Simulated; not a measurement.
## How far PBE and r2SCAN part for V, H interstitial (started 1.51 Å from the nearest host atom)

Consider a 12-atom supercell of V in the bcc (W type) structure (space group Im-3m, No. 229; a = 2.9971 Å) at its relaxed geometry.

(Cell as relaxed with PBE.)

Levels (PAW): PBE (420 eV, no spin-orbit coupling); r2SCAN (500 eV, spin-orbit coupling left out).

Each level relaxes its own structure.

Perturbation: one H atom is added in an open site, starting 1.51 Å from the nearest host atom, atoms relaxed at fixed cell, starting from a slightly rattled geometry.

```csv
quantity,PBE,r2SCAN
pressure,3.2 GPa,[?]
final site of the added atom,4 V at 1.75–1.76 Å,[?]
largest displacement of a host atom from its site in the perfect cell,0.10 Å,[?]
```

**Question.** What does r2SCAN give?

**Answer.** 
- pressure, r2SCAN: 3.4 GPa
- final site of the added atom, r2SCAN: 4 V at 1.74–1.75 Å
- largest displacement of a host atom from its site in the perfect cell, r2SCAN: 0.11 Å

PBE's pressure lies 0.2 GPa below r2SCAN's, little more than the k-mesh's own effect (without H, the same supercells are at −0.1 GPa with PBE and −0.2 GPa with r2SCAN). Both levels put H in the same kind of site, with four V neighbours; the distances differ by only about 0.01 Å. Neither level is exact; r2SCAN is the comparison here, not a measurement.

In so small a cell the defect repeats every few ångströms: this is an ordered compound, not a dilute defect. Seeded moments were not kept for H interstitial (started 1.51 Å from the nearest host atom) and the base. Spin-polarised in the final run: PBE H interstitial (started 1.51 Å from the nearest host atom) and r2SCAN H interstitial (started 1.51 Å from the nearest host atom); the other runs are not.
